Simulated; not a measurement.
A bare Pt wire along [111], 19 atoms a period, relaxed period 6.695 Å, atoms relaxed at each strain.

| strain | energy (meV a period) | axial force (nN) |
|---|---|---|
| -0.015 | +45.7 | -1.43 |
| +0.015 | +46.4 | +1.47 |

Level of theory: PBE (plane waves to 420 eV, PAW). Mesh 1×1×10. No spin polarisation, so a magnetic state wasn't tested. One-dimensional cell, images about 11 Å apart. An idealised model, cut from the bulk lattice. Only distortions within the start's symmetry and period were free. Values not marked SOC lack spin–orbit coupling. Buckling under compression is shut out by symmetry and the short period. Energies are free energies at a Fermi–Dirac width of 0.05 eV, from the unstrained cell.

Largest distance between nuclei across the axis 6.1 Å.

### Question
Work out the axial stiffness dF/dε in two ways, and what it means for a modulus.

### Answer
From the forces: (+1.47 − (-1.43))/0.030 = 96.7 nN. From the energies: (E₊ + E₋)/(ε² c) = 0.0921 eV/(0.015² × 6.695 Å) = 61.14 eV/Å = 98.0 nN. The two agree to within 2 %. A modulus needs an area, which is a convention at this size: a disc as wide as the nuclei (6.1 Å) gives 331 GPa, one 2.5 Å wider 166 GPa.
